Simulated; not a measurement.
Start from TlBiS2 (space group R-3m, No. 166; a = 4.085 Å, c = 21.704 Å (hexagonal axes)). Axes: x lies along a and z along c of the hexagonal cell.

One thing is altered: uniaxial strain ε_zz = +1.00 %, all other strain components held at zero, atoms relaxed at fixed cell.

Levels (PAW): PBEsol (420 eV, spin-orbit coupling left out); HSE06 (420 eV, no spin-orbit coupling).

The geometry is relaxed with PBEsol.

* **PBEsol lowest conduction level above the VBM at special points**: Γ 0.23 eV; F 0.31 eV; T 1.20 eV

Question: Predict the lowest conduction level above the VBM at special points from HSE06.

Answer: The lowest conduction level above the VBM at special points becomes Γ 0.74 eV; F 0.84 eV; T 1.70 eV (PBEsol: Γ 0.23 eV; F 0.31 eV; T 1.20 eV).

Single points use the geometry relaxed with PBEsol. The levels and masses belong to the bands next to the band gap. No phonon test of stability was made.
